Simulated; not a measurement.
```xyz
2
Lattice="2.5418 0.0000 0.0000 1.2709 2.2012 0.0000 1.2709 -0.7337 2.0955" Properties=species:S:1:pos:R:3 pbc="T T T"
B      0.0000     0.0000     0.0004
N      2.5418     0.0000     1.5713
```

No spin polarisation.

Method: PBE/PAW, scalar-relativistic without spin-orbit coupling. Settings: 16×16×16 k-points, 0.05 eV Fermi–Dirac smearing.

Problem. Predict the valence-band top at Γ (three highest levels, from the VBM).

Solution. 0.00, 0.00, -0.05 eV.

Problem. Predict the gap character.

Solution. Indirect, Γ → F.

Problem. What is the computed smallest direct gap?

Solution. 8.65 eV.

The cells carry an imposed strain or load. No phonon test of stability was made. The cell was made from BN in the zinc blende structure (space group F-43m, No. 216) by this change: biaxial strain −0.83 %, plane normal [111], relaxed out of plane.
